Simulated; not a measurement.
Consider a (110) superlattice of 4 layers of MgO and 10 of ScN (both in the rock salt type), in-plane lattice that of ScN; the cell holds Mg4O4Sc10N10.

Calculation: PBE (plane waves to 420 eV, PAW). No spin–orbit coupling; PBE gaps are too small against experiment. Its k-point mesh 10×7×2, Fermi–Dirac width 0.01 eV.

Problem. Predict its period and gap.

Solution. period: 21.89 Å
in-plane lattice vector: 3.190 Å
PBE gap of the superlattice over the mesh and listed points off it: 0.37 eV
